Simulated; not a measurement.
A 47-atom cell of N vacancy in Mo2N (I4_1/amd), charge 0, off equilibrium (a step of a relaxation). The numbers are results of PBE, PAW (plane waves to 420 eV), not measurements. 4×4×5 shifted k-points, no spin polarisation. The relaxation began from host sites. The host itself was not confirmed to be at rest there, so the forces and the energy released may include some of its own relaxation. No random moves were made, so the site's symmetry is held.

```
47
Lattice="8.508 0.000 0.000 0.000 8.508 0.000 0.000 0.000 8.026" Properties=species:S:1:pos:R:3 pbc="T T T"
Mo     0.000     0.000     1.919
Mo     0.000     0.000     6.107
Mo     0.000     2.127     0.087
Mo     0.000     2.127     3.926
Mo     2.127     0.000     4.100
Mo     2.127     0.000     7.939
Mo     2.127     2.127     2.094
Mo     2.127     2.127     5.933
N      0.000     2.127     6.020
N      2.127     0.000     2.007
N      2.127     2.127     0.000
Mo     0.000     4.254     1.919
Mo     0.000     4.254     6.107
Mo     0.000     6.381     0.087
Mo     0.000     6.381     3.926
Mo     2.127     4.254     4.100
Mo     2.127     4.254     7.939
Mo     2.127     6.381     2.094
Mo     2.127     6.381     5.933
N      0.000     4.254     4.013
N      0.000     6.381     6.020
N      2.127     4.254     2.007
N      2.127     6.381     0.000
Mo     4.254     0.000     1.919
Mo     4.254     0.000     6.107
Mo     4.254     2.127     0.087
Mo     4.254     2.127     3.926
Mo     6.381     0.000     4.100
Mo     6.381     0.000     7.939
Mo     6.381     2.127     2.094
Mo     6.381     2.127     5.933
N      4.254     0.000     4.013
N      4.254     2.127     6.020
N      6.381     0.000     2.007
N      6.381     2.127     0.000
Mo     4.254     4.254     1.919
Mo     4.254     4.254     6.107
Mo     4.254     6.381     0.087
Mo     4.254     6.381     3.926
Mo     6.381     4.254     4.100
Mo     6.381     4.254     7.939
Mo     6.381     6.381     2.094
Mo     6.381     6.381     5.933
N      4.254     4.254     4.013
N      4.254     6.381     6.020
N      6.381     4.254     2.007
N      6.381     6.381     0.000
```

Problem. Which atoms (counted from 1) feel the largest forces, and how much energy is released by the end of this relaxation?

Solution. 
| atom | Fx | Fy | Fz | size (eV/Å) |
|---|---|---|---|---|
| Mo1 | 0.00 | 0.00 | 1.42 | 1.42 |
| Mo2 | 0.00 | 0.00 | -1.42 | 1.42 |
| Mo4 | 0.00 | -0.71 | 0.32 | 0.78 |
| Mo5 | -0.71 | 0.00 | -0.32 | 0.78 |
| Mo15 | 0.00 | 0.71 | 0.32 | 0.78 |
| Mo28 | 0.71 | 0.00 | -0.32 | 0.78 |
Relaxation lowers the energy by 0.58 eV.
